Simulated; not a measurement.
A stack in vacuum: 4 layers of MgI2, started at parallel, shifted by (1/3,2/3) (MgI2 octahedral (1T); facing atoms over hollows or bridges).

The numbers are results of PBE+D3(BJ) (plane waves to 420 eV, PAW), not measurements. No spin–orbit coupling; PBE gaps are too small against experiment; with elements this heavy it can move edges by tenths of an eV. Its k-point mesh 9×9×1, Fermi–Dirac width 0.01 eV. A dipole correction is on.

### Question
Predict its spacing and gap.

### Answer
The gap between facing atomic planes is 3.51, 3.51, 3.51 Å and the step of the vacuum level across the stack (top less bottom) comes out as 0.00 eV. The PBE gap over the mesh and listed points off it is 3.35 eV, indirect (lowest direct gap 3.77 eV) and the valence and conduction edges under the vacuum level of the lower face comes out as 6.33 and 2.98 eV.
